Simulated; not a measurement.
Step 2 of the relaxation of Si on the B site in zinc-blende BN, charge +1: positions (Å) and forces (eV/Å). These are PBE, PAW (plane waves to 420 eV) values and carry that method's errors. 2×2×2 shifted k-points, no spin polarisation. The relaxation began from host sites, with small random moves. Other starts of this defect can end lower.

```
64
Lattice="7.2497 0.0000 0.0000 0.0000 0.0000 -7.2497 0.0000 7.2497 0.0000" Properties=species:S:1:pos:R:3:forces:R:3 pbc="T T T"
Si    -0.0208    -0.0034     0.0443    3.3263    0.5509   -1.7540
B      0.0064     1.8376    -1.7957    0.2593    0.2621   -1.6912
B      1.8458     1.8102    -0.0176    0.1269    1.1020    0.5284
B      1.8293     0.0081    -1.7918    0.8022    0.2162   -1.8653
N      0.9080     2.7138    -0.9165    0.1436    0.5029    0.7128
N      0.9211     0.9178    -2.7221   -0.7275   -0.2159    0.5666
N      2.7154     0.9196    -0.9110    0.8067   -0.5968    0.5907
N      2.7151     2.7263    -2.7230    0.1659   -0.0795    0.1355
B      0.0047     3.6459    -0.0048    0.1072   -0.4875    0.0117
B     -0.0038     5.4481    -1.8312    0.5502   -0.7798   -0.6257
B      1.8166     5.3935    -0.0012    1.1828    0.7771   -0.1264
B      1.8365     3.6299    -1.8174   -0.5768   -0.1177   -0.3092
N      0.9624     6.3274    -0.9717    0.2999   -1.4964    0.6263
N      0.9193     4.5457    -2.7306   -0.4867   -0.3900    0.5048
N      2.7200     4.5246    -0.9206    0.4052   -0.1095    0.7222
N      2.7511     6.3456    -2.7341   -0.8788   -0.0404    1.0517
B     -0.0056    -0.0067    -3.6354    0.2340    0.6058    0.6956
B      0.0056     1.8662    -5.4072    0.0891   -0.6208    0.6036
B      1.7971     1.8218    -3.6173    0.6766   -0.1262    0.2164
B      1.8274     0.0137    -5.3714    0.6316   -0.2585   -0.6024
N      0.9244     2.7223    -4.5149   -0.7375    0.5348   -0.3043
N      0.9671     0.9538    -6.2992    0.8833    1.2583    1.4600
N      2.7243     0.9037    -4.4997    0.0063    0.4800   -0.6049
N      2.7381     2.7358    -6.3226   -0.1328   -0.4433   -1.0811
B     -0.0098     3.6214    -3.5991    0.4370    0.5824   -0.6510
B     -0.0111     5.4095    -5.4312    0.4769    0.2833    1.0045
B      1.8214     5.4336    -3.6133   -0.0507    0.3836   -0.2705
B      1.8293     3.6258    -5.4373   -0.1034    0.1636    0.4824
N      0.8995     6.3780    -4.5157    0.0565   -1.3039   -0.5226
N      0.9227     4.5421    -6.3492   -0.7572   -0.4254    0.2033
N      2.7116     4.5334    -4.5239    0.1121    0.1396   -0.2667
N      2.7408     6.3346    -6.3218   -0.8762    0.3898   -0.4857
B      3.6588    -0.0169     0.0240   -1.0581    0.2104   -0.5367
B      3.6232     1.8091    -1.8245   -0.0081    0.4172   -0.0514
B      5.4485     1.8187     0.0150   -0.8138    0.5990   -0.3134
B      5.4572    -0.0084    -1.8353   -1.3006    0.2428   -0.3727
N      4.5415     2.7312    -0.9272   -0.0877   -0.6376    1.1376
N      4.5183     0.9328    -2.7361    0.5969   -0.9391    0.7787
N      6.3448     0.9274    -0.9391   -2.6087    2.3196   -1.5947
N      6.3327     2.7489    -2.7308    0.2009   -0.8558    0.8511
B      3.6479     3.6227    -0.0003   -0.3107    0.2157    0.0614
B      3.6316     5.4259    -1.8138   -0.0234    0.4028   -0.2391
B      5.4258     5.4223     0.0029   -0.3781   -0.3321   -0.1994
B      5.4167     3.6250    -1.8129    0.7238    0.4739   -0.4328
N      4.5308     6.3443    -0.8943    0.5405   -0.0722   -0.3007
N      4.5352     4.5339    -2.7162   -0.2081   -0.0829   -0.0213
N      6.3641     4.5580    -0.9119   -0.5490   -0.5196    0.4288
N      6.3610     6.3464    -2.7120   -0.6104    0.0217   -0.4422
B      3.6106     0.0029    -3.6083    0.5811    0.0444   -0.1941
B      3.6218     1.8340    -5.4330    0.0221   -0.4965    0.4963
B      5.4236     1.8214    -3.6221    0.2014    0.2151   -0.0901
B      5.3863     0.0309    -5.4319    0.6505   -0.8611    1.6888
N      4.5254     2.7278    -4.5318    0.0082   -0.1801   -0.0554
N      4.5386     0.8843    -6.3366   -0.2251    1.2251   -0.3467
N      6.3433     0.9057    -4.5069   -0.2824    0.3875   -0.9179
N      6.3454     2.7150    -6.3133    0.1402    0.4125   -1.0278
B      3.6145     3.6297    -3.6264    0.1544   -0.0014    0.1021
B      3.6112     5.4550    -5.4251    0.4304   -0.7662    0.3190
B      5.4240     5.4290    -3.6426    0.1966    0.1800    0.7303
B      5.4198     3.6219    -5.4383    0.2572    0.1586    0.5485
N      4.5195     6.3307    -4.5025    0.1173    0.8916   -0.8841
N      4.5451     4.5278    -6.3247   -0.4228    0.1947   -0.7750
N      6.3256     4.5365    -4.5254    0.6732   -0.3741   -0.3017
N      6.3130     6.3296    -6.3139   -3.0602   -3.2345    2.9992
```

The cell's energy here lies 1.23 eV above the relaxed end, reached after 5 steps.
